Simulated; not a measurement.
zinc blende GaSb, (001) cell, strained to InP (held in plane at the lattice of InP): strain -4.09 and -4.09 % in plane, +3.34 % along the normal after relaxing.

```
CELL_PARAMETERS angstrom
      4.21475     0.00000     0.00000
      0.00000     4.21475     0.00000
      0.00000     0.00000     6.42236
ATOMIC_POSITIONS crystal
  Ga 0.00000 0.00000 0.00000
  Sb 0.50000 0.00000 0.25000
  Ga 0.50000 0.50000 0.50000
  Sb 0.00000 0.50000 0.75000
```

Values marked by level come from PBE (plane waves to 420 eV, PAW); r2SCAN (plane waves to 500 eV, PAW); PBE with spin-orbit coupling (plane waves to 420 eV, PAW); HSE06 (plane waves to 420 eV, PAW); HSE06 with spin-orbit coupling (plane waves to 420 eV, PAW). Geometries and values that name no level are of the first. Values not marked SOC have no spin–orbit coupling. Its k-point mesh 7×7×5, Fermi–Dirac width 0.01 eV. HSE06 ran on meshes of its own (5×5×3, 4×4×3); its edges and gaps are taken over the mesh and over extra points off it, mostly where PBE has its edges.

All levels ran on one geometry.

```tsv
level	mesh	gap (eV)	valence edge over the mean potential (eV)	conduction edge (eV)
PBE	7×7×5	under 0.05	–	–
r2SCAN	7×7×5	0.28	2.61	2.89
HSE06	5×5×3	0.63	2.46	3.10
PBE+SOC	7×7×5	under 0.05	–	–
HSE06+SOC	4×4×3	0.41	2.71	3.12
```
